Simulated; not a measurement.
Defect migration in cubic BaSnO3: interstitial H, charge state +1. Method: PBE, PAW (plane waves to 420 eV).

Settings: 60 host sites, the relaxed PBE lattice, one k-point at (0.250, 0.250, 0.250), smearing 0.05 eV, spin-restricted, no image-charge correction. No zero-point or tunnelling terms. Spin-orbit coupling is left out. PBE gaps are too small, and in this host the defect's levels may merge with the bands. The host phase is not the lowest at 0 K, so the defect can set off distortions of the whole cell. The charge state is imposed; whether it is stable for some Fermi level was not computed. Sites that were not tried may lie lower. The start lies 0.032 eV above the lowest site run (PBE).

Barriers: single points on a 2×2×2 k-point mesh shifted by half a step at the bands' geometries.

Relaxed starting cell (atoms counted from 1):

```
CELL_PARAMETERS angstrom
      8.35194     0.00000     0.00000
      0.00000     8.35194     0.00000
      0.00000     0.00000    12.52792
ATOMIC_POSITIONS crystal
  Ba 0.99048 0.98359 0.99967
  Ba 0.99933 0.99754 0.33426
  Ba 0.99924 0.99831 0.66479
  Ba 0.99074 0.51630 0.99857
  Ba 0.99943 0.50200 0.33401
  Ba 0.99940 0.50234 0.66457
  Ba 0.50093 0.99716 0.99935
  Ba 0.50246 0.99848 0.33410
  Ba 0.50220 0.99874 0.66458
  Ba 0.50085 0.50316 0.99936
  Ba 0.50234 0.50167 0.33420
  Ba 0.50224 0.50141 0.66459
  Sn 0.25318 0.24999 0.17531
  Sn 0.25012 0.25017 0.49940
  Sn 0.25253 0.25008 0.82378
  Sn 0.25038 0.75019 0.16675
  Sn 0.25084 0.74995 0.49939
  Sn 0.25019 0.75003 0.83196
  Sn 0.75221 0.25013 0.16477
  Sn 0.75184 0.24997 0.49931
  Sn 0.75149 0.25007 0.83384
  Sn 0.74844 0.74991 0.16766
  Sn 0.75011 0.75012 0.49938
  Sn 0.74827 0.75001 0.83096
  O  0.24255 0.00125 0.16621
  O  0.25145 0.99989 0.49994
  O  0.25796 0.00155 0.83171
  O  0.25924 0.49890 0.16516
  O  0.25068 0.50025 0.49883
  O  0.24284 0.49842 0.83471
  O  0.75837 0.00011 0.16528
  O  0.75006 0.00015 0.49918
  O  0.74390 0.99973 0.83373
  O  0.74353 0.49994 0.16627
  O  0.75074 0.49995 0.49945
  O  0.75735 0.50037 0.83206
  O  0.00594 0.25782 0.14952
  O  0.00023 0.24976 0.50049
  O  0.00461 0.24299 0.84716
  O  0.99919 0.74279 0.16666
  O  0.00006 0.75043 0.49916
  O  0.99940 0.75637 0.83216
  O  0.49897 0.24183 0.16704
  O  0.50160 0.25027 0.49825
  O  0.49885 0.25734 0.83314
  O  0.50005 0.75782 0.16490
  O  0.50074 0.74966 0.49959
  O  0.49949 0.74287 0.83363
  O  0.24974 0.24877 0.99937
  O  0.24332 0.25014 0.33584
  O  0.24666 0.25170 0.66302
  O  0.24633 0.75176 0.99938
  O  0.25119 0.74992 0.33264
  O  0.25036 0.74841 0.66612
  O  0.73888 0.25129 0.99936
  O  0.75878 0.25000 0.33091
  O  0.75526 0.24916 0.66766
  O  0.74993 0.74938 0.99933
  O  0.74873 0.75035 0.33313
  O  0.74921 0.75088 0.66556
  H  0.13258 0.24939 0.00118
```
Cell charge +1.

End state 1 differs by these moves (Å; atoms that move under 0.08 Å are left out):

| atom | element | Δx | Δy | Δz |
|---|---|---|---|---|
| 4 | Ba | 0.06 | -0.13 | 0.01 |
| 7 | Ba | 0.13 | -0.06 | -0.01 |
| 25 | O | 0.13 | 0.04 | -0.21 |
| 27 | O | -0.12 | 0.02 | 0.19 |
| 28 | O | -0.14 | 0.00 | 0.02 |
| 30 | O | 0.12 | 0.00 | -0.02 |
| 31 | O | -0.13 | -0.01 | 0.02 |
| 33 | O | 0.11 | -0.01 | -0.02 |
| 34 | O | 0.12 | 0.00 | -0.02 |
| 36 | O | -0.12 | -0.01 | 0.02 |
| 37 | O | -0.04 | -0.13 | 0.21 |
| 39 | O | -0.02 | 0.12 | -0.19 |
| 40 | O | 0.01 | 0.13 | -0.02 |
| 42 | O | 0.01 | -0.11 | 0.02 |
| 43 | O | 0.00 | 0.14 | -0.02 |
| 45 | O | 0.00 | -0.12 | 0.02 |
| 46 | O | 0.00 | -0.12 | 0.02 |
| 48 | O | 0.01 | 0.12 | -0.02 |
| 50 | O | 0.06 | -0.06 | 0.00 |
| 52 | O | 0.05 | -0.11 | 0.00 |
| 55 | O | 0.11 | -0.05 | 0.00 |
| 61 | H | 0.98 | -0.98 | 0.00 |

Question: What is the computed forward and backward barriers to end state 1 (PBE, PAW)?

Answer: forward 0.20 eV, backward 0.20 eV; at the saddle point atom 61 has neighbours O at 0.97 Å. The saddle point's order was not checked, and it lies on a symmetry element of the cell, where a band can be held.
